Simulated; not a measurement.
**(GaN)1/(ZnO)9 wurtzite (10-10) superlattice on GaN**

A (10-10) superlattice of 1 layers of GaN and 9 of ZnO (both in the wurtzite type), in-plane lattice that of GaN; the cell holds Ga2N2Zn18O18.

All values below come from PBE (plane waves to 420 eV, PAW). No spin–orbit coupling; PBE gaps are too small against experiment. Its k-point mesh 7×5×1, Fermi–Dirac width 0.01 eV.

* **period**: 28.73 Å
* **in-plane lattice vector**: 3.218 Å
* **strain of bulk ZnO held on this lattice, in plane and along the normal**: -1.87 and -0.95 %, then +1.53 %
* **PBE gap of the superlattice over the mesh and listed points off it**: 0.64 eV

```
CELL_PARAMETERS angstrom
      3.21813     0.00000     0.00000
      0.00000     5.24372     0.00000
      0.00000     0.00000    28.73206
ATOMIC_POSITIONS crystal
  Ga 0.00000 0.98938 0.00135
  N  0.00000 0.35869 0.00198
  Ga 0.50000 0.48938 0.03099
  N  0.50000 0.85869 0.03036
  Zn 0.50000 0.98714 0.09581
  O  0.50000 0.37881 0.09621
  Zn 0.00000 0.49927 0.13177
  O  0.00000 0.88051 0.13263
  Zn 0.00000 0.99919 0.19803
  O  0.00000 0.38086 0.19730
  Zn 0.50000 0.50010 0.23210
  O  0.50000 0.88092 0.23274
  Zn 0.50000 0.99990 0.29846
  O  0.50000 0.38106 0.29787
  Zn 0.00000 0.50000 0.33250
  O  0.00000 0.88100 0.33300
  Zn 0.00000 0.00000 0.39878
  O  0.00000 0.38107 0.39830
  Zn 0.50000 0.50001 0.43288
  O  0.50000 0.88103 0.43332
  Zn 0.50000 0.00001 0.49911
  O  0.50000 0.38106 0.49868
  Zn 0.00000 0.50001 0.53323
  O  0.00000 0.88106 0.53366
  Zn 0.00000 0.00001 0.59947
  O  0.00000 0.38103 0.59902
  Zn 0.50000 0.50000 0.63356
  O  0.50000 0.88107 0.63404
  Zn 0.50000 0.00000 0.69985
  O  0.50000 0.38100 0.69934
  Zn 0.00000 0.49990 0.73388
  O  0.00000 0.88106 0.73447
  Zn 0.00000 0.00010 0.80024
  O  0.00000 0.38092 0.79960
  Zn 0.50000 0.49919 0.83431
  O  0.50000 0.88086 0.83504
  Zn 0.50000 0.99927 0.90057
  O  0.50000 0.38051 0.89971
  Zn 0.00000 0.48714 0.93653
  O  0.00000 0.87881 0.93614
```
